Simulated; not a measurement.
A self-consistent single point of ZnPt₃ (P4mm, 4 atoms in the cell) with the unnamed code.

Computed with PBEsol, default PAW files made with PBE (plane waves; the unnamed code).

```yaml
crystal:
  lattice:
    - [3.91025, 0.00000, 0.00000]
    - [0.00000, 3.91025, 0.00000]
    - [0.00000, 0.00000, 3.91025]
  atoms:
    - { symbol: Zn, position: [0.00000, 0.00000, 0.01279] }
    - { symbol: Pt, position: [0.50000, 0.50000, 0.00000] }
    - { symbol: Pt, position: [0.00000, 0.50000, 0.50000] }
    - { symbol: Pt, position: [0.50000, 0.00000, 0.50000] }
```

Reference input (self-consistent single point, DFT, PBEsol, plane waves, default PAW files made with PBE): basis.ecutwfc = 420 eV; kpoints.mp_grid.grid = 9 9 9; hamiltonian.xc = pbesol; hamiltonian.pseudopotentials = {kind: paw} (the program's default PAW files); scf.occupations.method = gaussian; scf.occupations.width = 0.1 eV. This run's input differs from it in these lines:

Unnamed-code input:
```diff
@@ -14,3 +14,3 @@
 kpoints:
-  mp_grid: { grid: [9, 9, 9] }
+  mp_grid: { grid: [13, 13, 13] }
 hamiltonian:
@@ -19,3 +19,3 @@
 scf:
-  occupations: { method: gaussian, width: 0.1 eV }
+  occupations: { method: tetrahedron }
 output:
```

The program printed (abridged):

```
SCF iter   1: F=—  HF=-40433.626067 eV  |F-HF|=—  |Δ(HF+E_count)|=         —  Δρ=9.14e-3  dr2=4.91e-2  ethr=1.77e-3  ⟨swp⟩=6.0  Hψ=28610  notcnv=0
all-band conjugate gradients solve this SCF's bands
preconditioner: auto → Kerker (q_TF=auto, 2.774 Å⁻¹)
SCF iter   2: F=—  HF=-40433.616506 eV  |F-HF|=—  |Δ(HF+E_count)|=   9.56e-3  Δρ=3.44e-3  dr2=7.09e-3  ethr=7.43e-5  ⟨swp⟩=2.4  Hψ=13921  notcnv=0  defer=379
SCF iter   3: F=—  HF=-40433.615538 eV  |F-HF|=—  |Δ(HF+E_count)|=   9.68e-4  Δρ=1.60e-3  dr2=7.55e-4  ethr=1.07e-5  ⟨swp⟩=2.0  Hψ=11917  notcnv=0  defer=379
   [... lines left out ...]
SCF iter   6: F=—  HF=-40433.615351 eV  |F-HF|=—  |Δ(HF+E_count)|=   1.63e-5  Δρ=5.66e-5  dr2=1.87e-6  ethr=4.86e-8  ⟨swp⟩=2.0  Hψ=12409  notcnv=0  defer=379
SCF iter   7: F=-40433.615353 eV  HF=-40433.615353 eV  |F-HF|=4.76e-9  |Δ(HF+E_count)|=   2.72e-6  Δρ=8.87e-6  dr2=3.76e-8  ethr=1.52e-10  ⟨swp⟩=5.0  Hψ=36035  notcnv=0
the band table was not solved further: it holds the bands as the self-consistency loop left them (on a frozen-density pass, as that pass's own solve left …
SCF 1 converged in 7 iterations: F = -40433.615353 eV  dr2 = 3.76e-8
Stability not checked (fill_not_monotonic)
Free energy (F): -40433.615353 eV
Internal energy: -40433.615335 eV  (E = F + TS)
E sigma→0 (E₀):  -40433.615353 eV
Entropy (-TS):   -0.000018 eV (-0.005 meV/atom)
Fermi energy:    20.005934 eV
--- Forces (eV/Å), atoms counted from 1 ---
  atom   1  Zn     0.00000000     0.00000000    -0.22149397
  atom   2  Pt     0.00000000     0.00000000    -0.05082240
  atom   3  Pt    -0.00000000     0.00000000     0.13615514
  atom   4  Pt     0.00000000     0.00000000     0.13615514
--- Stress (GPa, compression-positive) ---
       -6.273294       0.000000       0.000000
        0.000000      -6.273294       0.000000
        0.000000       0.000000      -6.257340
  P = ⅓ Tr σ = -6.2680 GPa (-62.680 kbar)
  The stress holds the Pulay correction. Without it, at fixed plane waves, as pw.x and ABINIT print it: P = -6.3548 GPa
```

The run converged in 7 iterations. Against the reference run the free energy goes up by 1.2 meV/atom, the pressure hardly changes (-6.22 to -6.27 GPa) and the largest force stays at 0.221 eV/Å.

The starting cell comes from a database of computed structures (which also holds hypothetical and non-ambient phases and stackings), without a prior relaxation at this level. Its lattice was rescaled by up to half a per cent. One atom was moved a little off its site on purpose. Spin polarisation is off. With a pressure of about -6 GPa the cell is away from its equilibrium volume at this level. The unnamed code's pressure includes its estimate of the finite-basis (Pulay) stress.

Cost on one core of a shared machine: roughly 40 s.
